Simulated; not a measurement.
Input and output of a self-consistent single point for MgRhF6 (R3, 8 atoms in the cell) (unnamed code).

Computed with PBEsol, default PAW files made with PBE (plane waves; the unnamed code).

```xyz
8
Lattice="2.4770 1.4301 4.4978 -2.4770 1.4301 4.4978 0.0000 -2.8602 4.4978" Properties=species:S:1:pos:R:3 pbc="T T T"
Mg     0.0000     0.0000     6.7967
Rh     0.0000     0.0000     0.0000
F     -1.6081    -0.1485     7.8809
F      1.6081     0.1485     5.6126
F      0.9327    -1.3184     7.8809
F     -0.9327     1.3184     5.6126
F      0.6754     1.4669     7.8809
F     -0.6754    -1.4669     5.6126
```
Moments meant for the start (each program seeds them in its own way; μB, in the order of the atoms Mg Rh F F F F F F): 0.0 1.0 0.0 0.0 0.0 0.0 0.0 0.0.

Reference input (self-consistent single point, DFT, PBEsol, plane waves, default PAW files made with PBE): basis.ecutwfc = 420 eV; kpoints.mp_grid.grid = 5 5 5; hamiltonian.xc = pbesol; hamiltonian.pseudopotentials = {kind: paw} (the program's default PAW files); magnetization.spin_polarized = true; scf.occupations.method = fermi_dirac; scf.occupations.width = 0.1 eV. This run's input differs from it in these lines:

Unnamed-code input:
```diff
@@ -17,3 +17,3 @@
 kpoints:
-  mp_grid: { grid: [5, 5, 5] }
+  mp_grid: { grid: [8, 8, 8] }
 hamiltonian:
@@ -24,3 +24,3 @@
 scf:
-  occupations: { method: fermi_dirac, width: 0.1 }
+  occupations: { method: methfessel_paxton, width: 0.3 }
 output:
```

Output, abridged:

```
SCF iter   1: F=—  HF=-13057.065897 eV  |F-HF|=—  |Δ(HF+E_count)|=         —  Δρ=7.33e-2 (↑6.07e-2 ↓7.33e-2)  dr2=9.45e0  dr2_m=2.51e-1  M=0.305 μB ∫|m|=0.319 μB  β_m=0.30  ethr=3.10e-3  ⟨swp⟩=5.6  Hψ=29140  notcnv=0  defer=15
Mixer restart at iter 1: flushing history
all-band conjugate gradients solve this SCF's bands
preconditioner: auto → Kerker (q_TF=auto, 2.584 Å⁻¹)
   [... lines left out ...]
SCF iter  15: F=—  HF=-13054.706944 eV  |F-HF|=—  |Δ(HF+E_count)|=   1.04e-7  S|Δr|=    0.00e0  Δρ=7.90e-6 (↑6.63e-6 ↓7.90e-6)  dr2=1.43e-7  dr2_m=7.59e-9  M=1.092 μB ∫|m|=1.118 μB  β_m=0.87  ethr=6.63e-10  ⟨swp⟩=2.4  Hψ=13441  notcnv=0  defer=514
SCF iter  16: F=-13054.706944 eV  HF=-13054.706944 eV  |F-HF|=1.60e-8  |Δ(HF+E_count)|=   6.13e-9  S|Δr|=    0.00e0  Δρ=3.74e-6 (↑3.27e-6 ↓3.74e-6)  dr2=4.18e-8  dr2_m=2.60e-10  M=1.092 μB ∫|m|=1.118 μB  ethr=1.45e-10  ⟨swp⟩=11.6  Hψ=33880  notcnv=0
SCF 1 converged in 16 iterations: F = -13054.706944 eV  dr2 = 4.18e-8
Stability not checked (fill_not_monotonic)
Magnetization: 1.0917 μB (35.0458 up, 33.9542 down)
Absolute magnetization: 1.1183 μB (∫|ρ↑−ρ↓|, with the PAW one-centre terms)
Spin contamination: 0.0009 ħ² per cell (⟨S²⟩ above its minimum at these occupations)
Per-site moments (μB) at R_I (Å): [(0.000339847491691379, 0.8023471804226731), (0.5695666772851836, 0.787007841980931), (0.05309409648790397, 0.787007841980931), (0.05704053431638763, 0.787007841980931), (0.053094096487904134, 0.787007841980931), [...]
Free energy (F): -13054.706944 eV
Internal energy: -13054.654235 eV  (E = F + TS)
   [... lines left out ...]
Fermi energy:    4.416497 eV
   [... lines left out ...]
  atom   8  F      0.00116719     0.01404817    -0.02927025
--- Stress (GPa, compression-positive) ---
        2.168264       0.000000      -0.000000
       -0.000000       2.168264      -0.000000
       -0.000000      -0.000000       1.840631
  P = ⅓ Tr σ = 2.0591 GPa (20.591 kbar)
  The stress holds the Pulay correction. Without it, at fixed plane waves, as pw.x and ABINIT print it: P = 1.2218 GPa
```

The run converged in 16 iterations. Against the reference run the free energy goes up by 10.2 meV/atom (mostly through the smearing: the energies extrapolated to zero width are −13054.701 and −13054.694 eV per cell), the pressure moves little (2.09 to 2.06 GPa), the largest force stays at 0.493 eV/Å and the net moment rises from 0.94 to 1.09 μB per cell (one Rh), so it is sensitive to these settings.

The starting cell comes from a database of computed structures (which also holds hypothetical and non-ambient phases and stackings), without a prior relaxation at this level. Its lattice was rescaled by up to half a per cent. One atom was moved a little off its site on purpose. With one magnetic atom in the cell only a parallel order is possible. The unnamed code's pressure includes its estimate of the finite-basis (Pulay) stress. Without the estimate this run gives 1.22 GPa.

Cost on one core of a shared machine: roughly 2 min.
